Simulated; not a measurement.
## CdI2, pressure series

The reference is CdI2 in the CdI2 type structure (space group P-3m1, No. 164; a = 4.1527 Å, c = 6.5508 Å; layered, stacked along the Cartesian z axis).

Cell and atoms are relaxed at each pressure.

Method: PBEsol-D3(BJ) (plane waves to 420 eV, PAW, without spin-orbit coupling).

```tsv
P (GPa)	V (Å³/atom)
-1.00	34.398
0.30	32.223
0.70	31.773
1.50	30.995
3.00	29.841
5.00	28.649
7.50	27.476
10.00	26.520
```

A third-order Birch–Murnaghan fit to these points gives V₀ = 32.67 Å³/atom, B₀ = 24 GPa and B₀′ = 6.7. At pressure 10 GPa the volume is 81.2 % of V₀.

Between the base and pressure 1.5 GPa the gap moves from 2.17 eV to 2.06 eV, a mean slope of -76 meV/GPa.

Spin-orbit coupling, missing from the scalar runs, can matter with I. Load acts through the strain it causes; cell and atoms are relaxed under it. Whether these cells are dynamically stable was not tested. Competing high-pressure phases were not computed.

The program is a quantum-chemistry and plane-wave code.
